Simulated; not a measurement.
# ZrO2, pressure series

The reference is ZrO$_{2}$ (space group P4_2/nmc, No. 137; a = 3.584 Å, c = 5.179 Å).

Cell and atoms are relaxed at each pressure.

Calculations: PBEsol, PAW, 420 eV (no spin-orbit coupling), earlier PAW set.

```json
[
 {"variant": "base", "volume per atom": "11.09 Å³", "electron mass": "2.1 mₑ along c, 0.57 mₑ across (at Γ)", "smallest direct gap": "4.12 eV"},
 {"variant": "pressure −2 GPa", "volume per atom": "11.21 Å³", "electron mass": "2.2 mₑ along c, 0.58 mₑ across (at Γ)", "smallest direct gap": "4.12 eV"},
 {"variant": "pressure −1 GPa", "volume per atom": "11.15 Å³", "electron mass": "2.1 mₑ along c, 0.58 mₑ across (at Γ)", "smallest direct gap": "4.12 eV"},
 {"variant": "pressure 2.1 GPa", "volume per atom": "10.97 Å³", "electron mass": "2.1 mₑ along c, 0.57 mₑ across (at Γ)", "smallest direct gap": "4.13 eV"},
 {"variant": "pressure 4.5 GPa", "volume per atom": "10.84 Å³", "electron mass": "2.1 mₑ along c, 0.56 mₑ across (at Γ)", "smallest direct gap": "4.13 eV"},
 {"variant": "pressure 9 GPa", "volume per atom": "10.62 Å³", "electron mass": "2.0 mₑ along c, 0.55 mₑ across (at Γ)", "smallest direct gap": "4.14 eV"},
 {"variant": "pressure 15 GPa", "volume per atom": "10.37 Å³", "electron mass": "2.0 mₑ along c, 0.53 mₑ across (at Γ)", "smallest direct gap": "4.15 eV"},
 {"variant": "pressure 22.5 GPa", "volume per atom": "10.09 Å³", "electron mass": "1.9 mₑ along c, 0.52 mₑ across (at Γ)", "smallest direct gap": "4.01 eV"},
 {"variant": "pressure 30 GPa", "volume per atom": "9.85 Å³", "electron mass": "1.9 mₑ along c, 0.50 mₑ across (at Γ)", "smallest direct gap": "3.83 eV"}
]
```

Load acts through the strain it causes; cell and atoms are relaxed under it. Effective masses come from finite differences of ±0.01 Å⁻¹. No phonon test of stability was made. No other phases were tried under pressure. This is not the structure that ZrO2 has at room temperature and ambient pressure.
